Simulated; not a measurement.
A working input for GdYCu4 (Imm2, 6 atoms in the cell) (DFT, PBEsol, plane waves, PAW files made with PBE):

Input:
```yaml
# GdYCu4
crystal:
  lattice:
    - [-2.102201, 3.362337, 3.542692]
    - [2.102201, -3.362337, 3.542692]
    - [2.102201, 3.362337, -3.542692]
  atoms:
    - { symbol: Y, position: [0.041630, 0.541630, 0.500000] }
    - { symbol: Gd, position: [0.457490, 0.457490, 0.000000], spin: 7.0 }
    - { symbol: Cu, position: [0.637180, 0.834500, 0.802680] }
    - { symbol: Cu, position: [0.031820, 0.834500, 0.197320] }
    - { symbol: Cu, position: [0.863900, 0.166110, 0.697790] }
    - { symbol: Cu, position: [0.468320, 0.166110, 0.302210] }
basis:
  ecutwfc: 420.0
kpoints:
  mp_grid: { grid: [6, 6, 6], shift: [0.5, 0.5, 0.5] }
hamiltonian:
  xc: pbesol
  pseudopotentials: { paw: { folder: ./paw }, kind: paw }
magnetization:
  spin_polarized: true
scf:
  occupations: { method: gaussian, width: 0.136 }
output:
  forces: true
  eigenvalues: true
  stress: true
```

The run converged in 19 iterations: free energy E − TS (on the zero of these files) -39380.0397 eV; Fermi level (on the code's own zero) 14.98 eV; pressure 3.58 GPa; largest force (vector length) 0.124 eV/Å; size of the cell's spin moment 7.16 μB. Each of these slips is then made, one at a time:

(1)
```diff
-  occupations: { method: gaussian, width: 0.136 }
+  occupations: { method: fixed }
```

(2)
```diff
-# GdYCu4
+# YGdCu5
+    - { symbol: Cu, position: [0.514022, 0.157438, 0.386639] }
```

Problem. What happens in each case?

Solution. 
(1) Fixed occupations in a spin-polarised run with a free moment. The program stopped before any SCF iteration.
```
Error: inconsistent input (scf.occupations.method, magnetization): a σ = 0 step fill (method: fixed, or a smearing width below the step floor) cannot realise an odd electron count (105) without a locked total moment — the per-k integer fill puts the same N_el/2 bands in each spin channel; set magnetization.spin_polarized: true with magnetization.sp [...]
```

(2) One Cu atom entered a second time, slightly displaced, so that two Cu atoms nearly coincide. The run converged in 19 iterations without an error; against the sound input the pressure goes from 3.58 to 3338 GPa, and the largest force goes from 0.124 to 12460 eV/Å, while the cell's net moment stays at 7.16 μB.

The starting cell comes from a database of computed structures (which also holds hypothetical and non-ambient phases and stackings), without a prior relaxation at this level. Its lattice was rescaled by a random factor within 2.5 % of one. With one magnetic atom in the cell only a parallel order is possible. With U or open f shells several self-consistent states can exist. The f electrons are in the valence without U or exact exchange, which can misplace them near the Fermi level. Spin-orbit terms, which matter for f shells, are left out. In the base run, with a pressure of about 4 GPa the cell is away from its equilibrium volume at this level. The program's pressure includes its estimate of the finite-basis (Pulay) stress.

Left out of this page: 3 runs of the series with a known weakness of the program; 1 run of the series stopped by limits of time or memory.
